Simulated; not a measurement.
The reference is AgCl in the rock salt structure (space group Fm-3m, No. 225; a = 5.611 Å). Axes: x, y, z lie along the cube axes.

Level of theory: PBE (PAW, no spin-orbit coupling).

Strains are applied to the cell and any free atomic positions relax; under biaxial strain the out-of-plane vector relaxes too.

One change was made to it. Results:

The volume per atom goes up by 0.087 Å³ (22.09 Å³ → 22.17 Å³); the band gap drops by 0.01 eV to 0.91 eV.

Q: Which of these changes matches the shifts?
A) biaxial strain +2.08 %, plane normal [111], relaxed out of plane
B) biaxial strain +0.83 %, plane normal [111], relaxed out of plane
C) biaxial strain +2.50 %, plane normal [111], relaxed out of plane
D) biaxial strain +1.67 %, plane normal [111], relaxed out of plane
E) biaxial strain −2.08 %, plane normal [111], relaxed out of plane

A: B, biaxial strain +0.83 %, plane normal [111], relaxed out of plane. For comparison, the volume per atom in the other runs: biaxial strain +2.50 %, plane normal [111], relaxed out of plane gives 22.33 Å³; biaxial strain +1.67 %, plane normal [111], relaxed out of plane gives 22.26 Å³; biaxial strain −2.08 %, plane normal [111], relaxed out of plane gives 21.84 Å³; biaxial strain +2.08 %, plane normal [111], relaxed out of plane gives 22.29 Å³.

No phonon test of stability was made.
